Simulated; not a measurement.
Take Mg2Sn (space group Fm-3m, No. 225; a = 6.816 Å) as the base.

(Cell as relaxed with PBE.)

Levels (PAW): PBE (420 eV, without spin-orbit coupling); r2SCAN (500 eV, no spin-orbit coupling).

Each level relaxes its own structure.

```tsv
base	PBE	r2SCAN
volume per atom	26.39 Å³	25.76 Å³
lattice parameter a	681.6 pm	676.2 pm
band gap	zero	0.20 eV
```

Modification: cell and atoms relaxed at a pressure of 45 GPa.

```
quantity                            PBE    r2SCAN
-----------------------------  --------  --------
shortest interatomic distance  254.7 pm  254.6 pm
band gap                           zero      zero
```

At 45 GPa the two agree that there is no band gap; in the unloaded base only r2SCAN opens one. Neither level is exact; r2SCAN is the comparison here, not a measurement.

Load acts through the strain it causes; cell and atoms are relaxed under it. No phonon test of stability was made. No other phases were tried under pressure.
